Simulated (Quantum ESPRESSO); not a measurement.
Quantum ESPRESSO run on BPO₄ (P1, 6 atoms in the cell): self-consistent single point.

Method: PBEsol, PseudoDojo standard norm-conserving (PBESOL) pseudopotentials (plane waves; Quantum ESPRESSO).

The change in words: atoms moved at random. Reference geometry:
```
CELL_PARAMETERS angstrom
     -2.13000     2.13000     3.26259
      2.13000    -2.13000     3.26259
      2.13000     2.13000    -3.26259
ATOMIC_POSITIONS crystal
  B  0.25000 0.75000 0.50000
  P  0.00000 0.00000 0.00000
  O  0.26534 0.38482 0.39680
  O  0.61518 0.01198 0.88052
  O  0.98802 0.86854 0.60320
  O  0.13146 0.73466 0.11948
```

Reference input (self-consistent single point, DFT, PBEsol, plane waves, PseudoDojo standard norm-conserving (PBESOL) pseudopotentials): ecutwfc = 85 Ry; occupations = fixed; potentials = {B: B.upf, P: P.upf, O: O.upf}; K_POINTS = automatic 6 6 6 0 0 0; nbnd = 24; conv_thr = 1e-10 Ry. This run's input differs from it in these lines:

```diff
@@ -25,8 +25,8 @@
 ATOMIC_POSITIONS {crystal}
-B     0.250000000    0.750000000    0.500000000
-P     0.000000000    0.000000000    0.000000000
-O     0.265340000    0.384820000    0.396800000
-O     0.615180000    0.011980000    0.880520000
-O     0.988020000    0.868540000    0.603200000
-O     0.131460000    0.734660000    0.119480000
+B     0.259080000    0.743170000    0.491730000
+P    -0.021030000   -0.017144000   -0.036704000
+O     0.274586000    0.395863000    0.423655000
+O     0.621649000    0.018318000    0.896574000
+O     0.984585000    0.868274000    0.604478000
+O     0.131130000    0.741520000    0.120268000
 K_POINTS {automatic}
```

Output (repeated stretches shortened):

```
     Self-consistent Calculation

     iteration #  1     ecut=    85.00 Ry     beta= 0.70

---- Real-time Memory Report at c_bands before calling an iterative solver
           288 MiB given to the printing process from OS
           250 MiB allocation reported by mallinfo(arena+hblkhd)
------------------

     total energy              =    -151.51651133 Ry
     estimated scf accuracy    <       1.08113143 Ry

     iteration #  2     ecut=    85.00 Ry     beta= 0.70

---- Real-time Memory Report at c_bands before calling an iterative solver
           306 MiB given to the printing process from OS
   [... lines left out ...]

---- Real-time Memory Report at c_bands before calling an iterative solver
           316 MiB given to the printing process from OS
           279 MiB allocation reported by mallinfo(arena+hblkhd)
------------------

     total energy              =    -151.92891138 Ry
     estimated scf accuracy    <          5.1E-09 Ry

     iteration # 11     ecut=    85.00 Ry     beta= 0.70

---- Real-time Memory Report at c_bands before calling an iterative solver
           316 MiB given to the printing process from OS
           279 MiB allocation reported by mallinfo(arena+hblkhd)
------------------
     End of self-consistent calculation

     highest occupied, lowest unoccupied level (ev):     3.8444   11.2207

!    total energy              =    -151.92891138 Ry
     estimated scf accuracy    <          7.1E-11 Ry

     convergence has been achieved in  11 iterations

     Forces acting on atoms (cartesian axes, Ry/au):

     atom    1 type  1   force =     0.02870295   -0.01502033   -0.02849124
     atom    2 type  2   force =     0.24583219    0.24193047   -0.01379498
     atom    3 type  3   force =    -0.09368712   -0.03635561   -0.02704513
     atom    4 type  3   force =     0.05219396   -0.11478234   -0.06402599
     atom    5 type  3   force =    -0.18184782   -0.11240151    0.15674512
     atom    6 type  3   force =    -0.05119416    0.03662932   -0.02338777

     Total force =     0.476052     Total SCF correction =     0.000009

          total   stress  (Ry/bohr**3)                   (kbar)     P=      188.45
   0.00128996  -0.00022849  -0.00108012          189.76      -33.61     -158.89
  -0.00022849   0.00117815  -0.00017014          -33.61      173.31      -25.03
  -0.00108012  -0.00017014   0.00137511         -158.89      -25.03      202.29

   JOB DONE.
```

The run converged in 11 iterations. Against the reference run the free energy goes up by 118 meV/atom, the pressure goes from 17.30 to 18.85 GPa, the largest force goes from 1.373 to 8.875 eV/Å and the gap on the mesh goes from 8.059 to 7.376 eV.

The starting cell comes from a database of computed structures (which also holds hypothetical and non-ambient phases and stackings), without a prior relaxation at this level. Its lattice was rescaled by a random factor within 2.5 % of one. For this run, on top of that: atoms moved at random. With a pressure of about 19 GPa the cell is away from its equilibrium volume at this level. Forces in this geometry exceed 1 eV/Å.

Cost on one core of a shared machine: roughly 3 min.
